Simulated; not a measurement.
Consider this model of amorphous silicon nitride (Si45N60). The frame is taken from the quench, at a set temperature of 300 K (mean kinetic temperature of the stretch 336 K), run with the CHGNet potential and a short-range wall. N atoms were pushed apart under 1.9 Å during the dynamics, to hinder bonds among them. The volume is set by the preparation, not predicted. It is a model cell: composition and starting density were chosen by hand, and all elements were melted together. The stretch lasted under a few ps.

```
CELL_PARAMETERS angstrom
     10.52845     0.00000     0.00000
      0.00000    10.52845     0.00000
      0.00000     0.00000    10.52845
ATOMIC_POSITIONS crystal
  Si 0.01904 0.30530 0.28528
  Si 0.99023 0.56413 0.88908
  Si 0.65374 0.81111 0.29848
  Si 0.97615 0.92343 0.64977
  Si 0.20971 0.13460 0.06685
  Si 0.34546 0.37441 0.94441
  Si 0.54767 0.83717 0.60815
  Si 0.87452 0.31548 0.83659
  Si 0.78077 0.79661 0.82295
  Si 0.05178 0.93413 0.91810
  Si 0.34574 0.62531 0.02626
  Si 0.01864 0.03430 0.19101
  Si 0.59724 0.05829 0.40620
  Si 0.76367 0.14831 0.20992
  Si 0.06399 0.64003 0.62992
  Si 0.39277 0.01565 0.27807
  Si 0.85515 0.98245 0.43308
  Si 0.77669 0.42085 0.26044
  Si 0.79942 0.14953 0.69957
  Si 0.64452 0.35352 0.01948
  Si 0.55399 0.31879 0.75061
  Si 0.01306 0.31670 0.58845
  Si 0.14758 0.31178 0.83115
  Si 0.44816 0.30415 0.44246
  Si 0.50022 0.11647 0.64714
  Si 0.24733 0.57279 0.77626
  Si 0.87299 0.50206 0.46284
  Si 0.71563 0.55185 0.81252
  Si 0.32249 0.74627 0.56786
  Si 0.15267 0.95607 0.43804
  Si 0.19563 0.20969 0.36987
  Si 0.80554 0.74873 0.54587
  Si 0.65363 0.46248 0.53104
  Si 0.63642 0.62691 0.14697
  Si 0.76704 0.08251 0.97633
  Si 0.49543 0.72748 0.91944
  Si 0.47762 0.60218 0.39332
  Si 0.33441 0.89434 0.07351
  Si 0.24154 0.73315 0.30318
  Si 0.02061 0.55251 0.21335
  Si 0.08363 0.72756 0.07934
  Si 0.81422 0.86271 0.06995
  Si 0.35268 0.92467 0.80930
  Si 0.27601 0.44748 0.25166
  Si 0.19525 0.08500 0.69519
  N  0.88559 0.53910 0.29531
  N  0.30997 0.46506 0.07939
  N  0.44164 0.88963 0.94235
  N  0.85653 0.62969 0.81710
  N  0.05000 0.25255 0.43526
  N  0.13718 0.24012 0.68317
  N  0.23300 0.61995 0.61325
  N  0.67606 0.19507 0.07158
  N  0.59190 0.66219 0.30253
  N  0.33584 0.85322 0.23248
  N  0.75372 0.40840 0.90708
  N  0.73348 0.92054 0.94553
  N  0.87467 0.28874 0.66744
  N  0.55593 0.94973 0.28641
  N  0.73843 0.75526 0.15681
  N  0.49977 0.65952 0.06327
  N  0.63219 0.45232 0.69951
  N  0.02324 0.58324 0.04715
  N  0.46121 0.27178 0.60599
  N  0.24392 0.23957 0.94659
  N  0.76062 0.59277 0.53038
  N  0.09409 0.62591 0.79386
  N  0.11614 0.42954 0.24522
  N  0.09214 0.02357 0.04796
  N  0.26908 0.06050 0.39637
  N  0.51531 0.45526 0.44018
  N  0.96608 0.75979 0.58495
  N  0.36691 0.07239 0.73190
  N  0.26805 0.41923 0.80993
  N  0.12729 0.18882 0.21215
  N  0.34455 0.06000 0.12418
  N  0.11890 0.98683 0.59437
  N  0.40249 0.82838 0.69325
  N  0.01250 0.39357 0.87619
  N  0.93573 0.88963 0.79686
  N  0.50866 0.34849 0.91438
  N  0.63448 0.16595 0.73222
  N  0.84489 0.16327 0.86467
  N  0.70338 0.80883 0.67324
  N  0.23004 0.81090 0.44638
  N  0.47246 0.72057 0.50826
  N  0.87033 0.28883 0.21312
  N  0.67097 0.46108 0.14709
  N  0.63556 0.68759 0.84592
  N  0.56582 0.99952 0.55633
  N  0.32608 0.58888 0.32291
  N  0.97022 0.82699 0.02768
  N  0.00767 0.97894 0.35815
  N  0.23693 0.75739 0.02641
  N  0.18480 0.96584 0.82703
  N  0.86487 0.02787 0.59524
  N  0.00775 0.49498 0.55356
  N  0.85570 0.02974 0.13243
  N  0.29977 0.32757 0.36999
  N  0.37408 0.62705 0.86758
  N  0.75331 0.09178 0.36468
  N  0.77748 0.83507 0.40784
  N  0.76418 0.37491 0.42624
  N  0.09866 0.69626 0.24218
  N  0.49509 0.16800 0.35762
```

These are PBE, scalar-relativistic without spin-orbit coupling (plane waves to 420 eV, PAW) values and carry that method's errors. Sampling: the zone centre alone; Fermi-Dirac width 0.02 eV; no spin polarisation.

Q: What static pressure (without the ions' kinetic part) does the frame have on this sampling and cutoff?

A: 2.34 GPa

Q: Give the DFT forces beside those of the CHGNet potential, and the mean absolute difference of the components.

A: 
```
atom     Fx     Fy     Fz  Fx CHGNet  Fy CHGNet  Fz CHGNet
----  -----  -----  -----  ---------  ---------  ---------
Si1   -1.47  -0.07  -2.53      -0.66      -0.45      -1.74
Si2   -2.09  -1.84   1.50      -1.72      -1.40       1.14
Si3   -0.23   0.65  -0.33      -0.13       0.47      -0.29
Si4    1.20  -1.30  -0.26       1.03      -0.85      -0.63
Si5    1.92   1.26   0.69       0.87       0.91       0.76
Si6    0.99  -0.73   0.79       0.59      -0.79       0.45
Si7    0.68  -0.18   0.24       0.42      -0.16       0.16
Si8   -0.11   3.48   0.84      -0.30       2.24       0.44
Si9   -0.71  -0.40  -1.43      -0.24      -0.29      -0.56
Si10  -1.70  -2.10  -1.86      -1.10      -1.43      -0.77
Si11  -2.06  -2.66   2.15      -1.01      -1.25       0.76
Si12  -0.61   0.63   1.85      -0.55       0.73       1.13
Si13   0.43  -1.09  -0.92       0.07      -0.46      -0.77
Si14   1.26   1.62   0.57       1.14       1.31       0.33
Si15   0.94  -2.08   0.02       0.71      -1.57       0.21
Si16   0.13  -0.58   0.68      -0.10       0.11       0.72
Si17  -0.74   1.14  -0.78      -0.44       0.67      -0.41
Si18   1.41  -1.34   1.79       1.08      -1.24       1.30
Si19  -1.37  -2.02  -0.88      -0.96      -1.49      -0.57
Si20   0.32  -0.43  -1.77       0.18      -0.43      -1.01
Si21   0.59   0.41  -0.54       0.41      -0.24      -0.55
Si22   1.60   0.54  -1.12       1.41       0.51      -0.89
Si23   0.92   1.21   0.16       0.93       0.82       0.02
Si24  -0.36  -0.55   0.27      -0.16      -0.73      -0.11
Si25  -0.65  -0.34   0.42      -0.57       0.15       0.70
Si26   1.60   1.51  -1.22       1.10       1.14      -1.01
Si27   0.09  -0.01  -1.46       0.03      -0.06      -0.98
Si28  -1.10  -1.99   0.30      -0.79      -1.48       0.05
Si29   0.01   0.37   0.17       0.16       0.27       0.05
Si30   0.96  -1.02   1.14       0.91      -0.76       0.95
Si31   1.81  -3.17   0.50       0.81      -2.48      -0.08
Si32  -2.14  -0.67   1.37      -1.46      -0.71       1.00
Si33   0.79   0.24   0.58       0.84       0.17       0.43
Si34  -1.84  -0.08   1.10      -1.39      -0.10       0.72
Si35  -1.01  -0.52   0.58      -0.63      -0.39       0.76
Si36   2.68   1.13  -3.61       1.38       0.12      -2.31
Si37  -1.43   1.44  -0.04      -1.14       1.26      -0.20
Si38   0.47  -0.51   0.91       0.07       0.00       0.69
Si39   2.10   0.64   0.45       1.74       0.68       0.42
Si40   1.08   1.69  -1.42       0.83       1.46      -1.32
Si41   1.07   0.12   1.04       0.67       0.06       0.69
Si42   1.92   0.13   0.58       1.63       0.13       0.34
Si43  -1.43   2.54   0.00      -1.35       2.09      -0.21
Si44   0.15   0.52   0.12       0.27       0.26      -0.12
Si45   2.52  -0.89   1.52       1.96      -0.86       1.23
N46   -0.38  -0.44   0.74      -0.22       0.03       0.68
N47    0.81   0.91   1.00       0.69       0.76       0.73
N48   -0.35  -1.06   0.00      -0.60      -0.88       0.19
N49    0.09   0.48   0.45       0.00       0.37       0.46
N50   -0.35   0.09   1.31      -0.31       0.20       1.13
N51   -1.10  -0.46   0.46      -0.99      -0.31       0.15
N52    0.20   0.42   0.77       0.03       0.15       0.73
N53    0.80  -1.23   0.44       0.26      -1.01       0.33
N54    0.69  -0.37  -0.91       0.43      -0.07      -0.72
N55   -0.70   0.02  -0.32      -0.12      -0.09      -0.48
N56    0.31  -0.26  -0.27       0.39       0.17      -0.07
N57   -0.06   0.88  -0.80      -0.19       0.62      -0.72
N58   -0.22   0.47   0.44       0.08       0.47       0.32
N59    0.80  -0.79   0.92       0.65      -1.14       0.57
N60   -0.04   0.66   0.07      -0.15       0.34       0.25
N61    0.14   0.11   1.19       0.34      -0.07       0.96
N62    0.26   0.54  -1.85       0.20       0.33      -1.52
N63   -0.77  -0.78   0.34      -0.58      -0.82       0.47
N64    0.46  -0.14   0.06       0.19      -0.02       0.35
N65   -1.29  -1.01   1.01      -0.86      -0.74       1.02
N66   -0.46   0.84   0.12      -0.46       0.41      -0.15
N67    1.88   1.04  -0.89       1.64       0.90      -1.01
N68   -1.77   0.16   0.26      -1.25       0.40       0.32
N69    0.55   0.70  -0.22       0.62       0.73       0.05
N70   -0.57   1.21  -0.66      -0.34       1.07      -0.67
N71    0.81  -0.92   0.64       0.65      -0.75       0.80
N72   -0.76   1.82  -0.84      -0.44       1.15      -0.95
N73   -0.95   0.28  -0.51      -0.89       0.15      -0.44
N74   -0.13   0.27  -0.36      -0.20       0.01      -0.14
N75   -1.99  -1.36   0.37      -1.40      -1.44      -0.03
N76   -0.79   0.20  -1.21      -0.45      -0.14      -1.06
N77   -0.80  -0.33  -0.26      -0.77      -0.12      -0.32
N78   -0.02  -0.73  -0.85       0.00      -0.68      -1.06
N79   -0.71  -1.06  -0.87      -0.52      -0.98      -0.31
N80    0.88   0.78   2.76       0.10       0.59       2.41
N81   -0.78  -0.10   0.53      -0.41      -0.27       0.29
N82    0.34   0.62   0.35       0.40       0.90       0.43
N83    1.01  -2.12  -0.49       0.92      -1.67      -0.39
N84    0.93   0.72  -2.93       0.38       0.76      -2.25
N85   -0.95   0.01   0.66      -0.86      -0.04       0.61
N86    0.96  -0.36  -0.30       0.56      -0.13       0.15
N87   -0.31  -0.55   0.13      -0.05      -0.55       0.15
N88   -1.24   0.29  -0.96      -0.84       0.41      -0.64
N89   -0.60   0.56   2.46      -0.47       0.51       1.62
N90   -0.55  -1.12  -0.85      -0.36      -0.96      -0.80
N91    0.16   0.23  -0.61       0.21       0.23      -0.32
N92   -0.18   0.76  -0.12      -0.08       0.82      -0.15
N93   -0.08   0.16  -2.45      -0.13       0.10      -1.84
N94   -0.75   0.31   0.58      -0.23       0.25       0.50
N95    0.82   0.09   0.48       0.77       0.01       0.25
N96   -0.77   0.48  -0.96      -0.98       0.73      -0.68
N97    0.23  -1.55   0.78       0.19      -1.44       0.36
N98   -0.68  -0.03  -0.08      -0.45       0.03      -0.37
N99    1.68   1.62  -1.12       1.38       1.51      -0.50
N100  -0.52  -0.17  -0.66      -0.22       0.11      -0.25
N101   0.25   0.63  -0.29       0.19       0.43      -0.19
N102   0.05   0.86   0.75       0.35       0.66       0.67
N103  -0.81   1.38   1.02      -0.73       1.27       0.77
N104  -0.78   0.12  -0.58      -1.06       0.03      -0.46
N105  -0.48   1.53  -0.02      -0.49       0.78      -0.14
```
(forces in eV/Å)
Mean absolute difference 0.270 eV/Å against an r.m.s. DFT component of 1.07 eV/Å.
